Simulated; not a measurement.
Take LiNbO$_{3}$ (space group R-3c, No. 167; a = 5.184 Å, c = 13.690 Å (hexagonal axes)) as the base.

Structures relaxed with Kohn–Sham DFT with the r2SCAN functional, run with PAW and 500 eV plane waves, no SOC, earlier PAW set.

Base:

Simulated powder pattern, Cu Kα1, λ = 1.54056 Å (kinematic, ideal powder, no thermal factors, no anomalous dispersion; the 10 strongest lines at most, above 2 %, up to 2θ = 90°):

```tsv
2θ (°)	I/Imax (%)	hkl
23.68	100	(012)
32.88	38	(104)
34.57	23	(110)
42.34	12	(202)
48.45	20	(024)
53.46	26	(116)
55.77	15	(122)
57.60	7.6	(018)
60.88	14	(214)
61.95	12	(300)
```

One thing is altered: full substitution O → Se; the structure is relaxed again.

Task: How do the reflections move or split?

Result: 
Simulated powder pattern, Cu Kα1, λ = 1.54056 Å (kinematic, ideal powder, no thermal factors, no anomalous dispersion; the 10 strongest lines at most, above 2 %, up to 2θ = 90°):

| 2θ (°) | I/Imax (%) | hkl |
|---|---|---|
| 18.33 | 72 | (012) |
| 25.78 | 10.0 | (104) |
| 30.69 | 100 | (113) |
| 37.16 | 25 | (024) |
| 41.39 | 48 | (116) |
| 46.41 | 36 | (300) |
| 55.43 | 18 | (119) |
| 56.68 | 12 | (223) |
| 57.65 | 12 | (312) |
| 84.01 | 13 | (3 0 12) |

The indices refer to each structure's own conventional cell; one index is shown for lines that coincide.

No phonon test of stability was made. As relaxed here, LiNbSe3 is a hypothetical phase, not in the database extracts checked. All final runs are without spin polarisation.
